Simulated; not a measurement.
End structure of Pt on a Ni site (middle of the slab) in a 3x3 cell of the 1x1 (111) surface of fcc Ni, ferromagnetic:

```xyz
36
Lattice="7.4657 0.0000 0.0000 -3.7329 6.4655 0.0000 0.0000 0.0000 25.5000" Properties=species:S:1:pos:R:3 pbc="T T T"
Ni     0.0000     1.4368     9.7295
Ni    -1.2443     3.5919     9.7295
Ni    -2.4886     5.7471     9.7295
Ni     2.4886     1.4368     9.7295
Ni     1.2443     3.5919     9.7295
Ni     0.0000     5.7471     9.7295
Ni     4.9771     1.4368     9.7295
Ni     3.7329     3.5919     9.7295
Ni     2.4886     5.7471     9.7295
Pt     1.2443     0.7184    11.7923
Ni    -0.0190     2.9096    11.7680
Ni    -1.2225     4.9943    11.7680
Ni     3.7736     0.7168    11.7680
Ni     2.5075     2.9096    11.7680
Ni     1.2443     5.0287    11.7610
Ni     6.1807     0.7168    11.7680
Ni     4.9771     2.8736    11.7563
Ni     3.7111     4.9943    11.7680
Ni    -0.0239    -0.0138    13.8584
Ni    -1.2496     2.1583    13.8132
Ni    -2.4886     4.3042    13.8132
Ni     2.5125    -0.0138    13.8584
Ni     1.2443     2.1828    13.8584
Ni     0.0033     4.3123    13.8229
Ni     4.9771    -0.0038    13.8229
Ni     3.7382     2.1583    13.8132
Ni     2.4853     4.3123    13.8229
Ni    -0.0038     1.4390    15.8391
Ni    -1.2442     3.5920    15.8242
Ni    -2.4886     5.7427    15.8391
Ni     2.4924     1.4390    15.8391
Ni     1.2443     3.5960    15.8436
Ni     0.0035     5.7451    15.8436
Ni     4.9771     1.4366    15.8242
Ni     3.7327     3.5920    15.8242
Ni     2.4850     5.7451    15.8436
```

Slab: 36 atoms, 6.0 Å thick at the start (thin: gaps and levels are the slab's own); k 5x5x1, smearing 0.1 eV, dipole-corrected; the 9 atoms of the bottom plane, right under the Pt, held and so still under sizeable forces (the formation energy depends on this), the rest relaxed; symmetry of the start imposed; spin-polarised, no spin-orbit, no U.

Q: Estimate the formation energy of the Pt substitution (from the clean slab, with ferromagnetic fcc Ni and fcc Pt as reservoirs) that PBE returns for this input.

A: -0.019 eV

Q: What is the computed work function of the top face (PBE)?

A: 5.08 eV

Q: Estimate the change of the step from the bottom to the top vacuum level, against the clean slab that PBE returns for this input.

A: -0.028 eV

Q: What is the computed change of the top face's work function against the clean slab (PBE)?

A: -0.003 eV, practically none
